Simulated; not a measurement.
Start of a relaxation of Ru-slab on TiB2(0001), Ti-ended-slab (a run towards one local minimum of the spacing) (layers strained to one cell):

```yaml
crystal:
  lattice:
    - [5.17572, 0.00000, 0.00000]
    - [-2.58786, 4.48231, 0.00000]
    - [0.00000, 0.00000, 33.57900]
  atoms:
    - { symbol: Ti, position: [0.00000, 0.00000, 0.26802] }
    - { symbol: Ti, position: [0.33333, 0.66667, 0.26802] }
    - { symbol: Ti, position: [0.66667, 0.33333, 0.26802] }
    - { symbol: Ti, position: [0.00000, 0.00000, 0.36362] }
    - { symbol: Ti, position: [0.33333, 0.66667, 0.36362] }
    - { symbol: Ti, position: [0.66667, 0.33333, 0.36362] }
    - { symbol: Ti, position: [0.00000, 0.00000, 0.45922] }
    - { symbol: Ti, position: [0.33333, 0.66667, 0.45922] }
    - { symbol: Ti, position: [0.66667, 0.33333, 0.45922] }
    - { symbol: B, position: [0.33333, 0.33333, 0.31582] }
    - { symbol: B, position: [0.66667, 0.00000, 0.31582] }
    - { symbol: B, position: [0.00000, 0.66667, 0.31582] }
    - { symbol: B, position: [0.33333, 0.00000, 0.31582] }
    - { symbol: B, position: [0.66667, 0.66667, 0.31582] }
    - { symbol: B, position: [0.00000, 0.33333, 0.31582] }
    - { symbol: B, position: [0.33333, 0.33333, 0.41142] }
    - { symbol: B, position: [0.66667, 0.00000, 0.41142] }
    - { symbol: B, position: [0.00000, 0.66667, 0.41142] }
    - { symbol: B, position: [0.33333, 0.00000, 0.41142] }
    - { symbol: B, position: [0.66667, 0.66667, 0.41142] }
    - { symbol: B, position: [0.00000, 0.33333, 0.41142] }
    - { symbol: Ru, position: [0.16667, 0.33333, 0.54123] }
    - { symbol: Ru, position: [0.16667, 0.83333, 0.54123] }
    - { symbol: Ru, position: [0.66667, 0.33333, 0.54123] }
    - { symbol: Ru, position: [0.66667, 0.83333, 0.54123] }
    - { symbol: Ru, position: [0.33333, 0.16667, 0.60481] }
    - { symbol: Ru, position: [0.33333, 0.66667, 0.60481] }
    - { symbol: Ru, position: [0.83333, 0.16667, 0.60481] }
    - { symbol: Ru, position: [0.83333, 0.66667, 0.60481] }
    - { symbol: Ru, position: [0.16667, 0.33333, 0.66839] }
    - { symbol: Ru, position: [0.16667, 0.83333, 0.66839] }
    - { symbol: Ru, position: [0.66667, 0.33333, 0.66839] }
    - { symbol: Ru, position: [0.66667, 0.83333, 0.66839] }
    - { symbol: Ru, position: [0.33333, 0.16667, 0.73198] }
    - { symbol: Ru, position: [0.33333, 0.66667, 0.73198] }
    - { symbol: Ru, position: [0.83333, 0.16667, 0.73198] }
    - { symbol: Ru, position: [0.83333, 0.66667, 0.73198] }
```

These are PBE+D3(BJ) (plane waves to 420 eV, PAW) values and carry that method's errors. Scalar-relativistic, without spin–orbit coupling; the runs are not spin-polarised. Its k-point mesh 7×7×1, Fermi–Dirac width 0.05 eV. A dipole correction is on.

Held fixed: the whole cell; x and y of atoms 30, 31, 32, 33, 34, 35, 36, 37 are held; free forces relaxed under 0.02 eV/Å.

Question: What does it relax into, and how much energy is released?

Answer: The energy falls by 1.743 eV, and the end has space group P3m1, which the start had and the run cannot lower; the largest move of an atom within the cell is 0.399 Å (Ru22).

```yaml
crystal:
  lattice:
    - [5.17572, 0.00000, 0.00000]
    - [-2.58786, 4.48231, 0.00000]
    - [0.00000, 0.00000, 33.57900]
  atoms:
    - { symbol: Ti, position: [0.00000, 0.00000, 0.27520] }
    - { symbol: Ti, position: [0.33333, 0.66667, 0.27517] }
    - { symbol: Ti, position: [0.66667, 0.33333, 0.27514] }
    - { symbol: Ti, position: [0.00000, 0.00000, 0.36891] }
    - { symbol: Ti, position: [0.33333, 0.66667, 0.36890] }
    - { symbol: Ti, position: [0.66667, 0.33333, 0.36890] }
    - { symbol: Ti, position: [0.00000, 0.00000, 0.46274] }
    - { symbol: Ti, position: [0.33333, 0.66667, 0.46320] }
    - { symbol: Ti, position: [0.66667, 0.33333, 0.46541] }
    - { symbol: B, position: [0.33335, 0.33334, 0.32099] }
    - { symbol: B, position: [0.66666, 0.00001, 0.32099] }
    - { symbol: B, position: [0.99999, 0.66665, 0.32099] }
    - { symbol: B, position: [0.33335, 0.00001, 0.32099] }
    - { symbol: B, position: [0.66666, 0.66665, 0.32099] }
    - { symbol: B, position: [0.99999, 0.33334, 0.32099] }
    - { symbol: B, position: [0.33389, 0.33339, 0.41685] }
    - { symbol: B, position: [0.66661, 0.00050, 0.41685] }
    - { symbol: B, position: [0.99950, 0.66611, 0.41685] }
    - { symbol: B, position: [0.33389, 0.00050, 0.41685] }
    - { symbol: B, position: [0.66661, 0.66611, 0.41685] }
    - { symbol: B, position: [0.99950, 0.33339, 0.41685] }
    - { symbol: Ru, position: [0.16489, 0.32978, 0.52936] }
    - { symbol: Ru, position: [0.16489, 0.83511, 0.52936] }
    - { symbol: Ru, position: [0.66667, 0.33333, 0.53765] }
    - { symbol: Ru, position: [0.67022, 0.83511, 0.52936] }
    - { symbol: Ru, position: [0.32991, 0.16495, 0.59830] }
    - { symbol: Ru, position: [0.33333, 0.66667, 0.59795] }
    - { symbol: Ru, position: [0.83505, 0.16495, 0.59830] }
    - { symbol: Ru, position: [0.83505, 0.67009, 0.59830] }
    - { symbol: Ru, position: [0.16667, 0.33333, 0.66200] }
    - { symbol: Ru, position: [0.16667, 0.83333, 0.66200] }
    - { symbol: Ru, position: [0.66667, 0.33333, 0.66279] }
    - { symbol: Ru, position: [0.66667, 0.83333, 0.66200] }
    - { symbol: Ru, position: [0.33333, 0.16667, 0.72567] }
    - { symbol: Ru, position: [0.33333, 0.66667, 0.72671] }
    - { symbol: Ru, position: [0.83333, 0.16667, 0.72567] }
    - { symbol: Ru, position: [0.83333, 0.66667, 0.72567] }
```
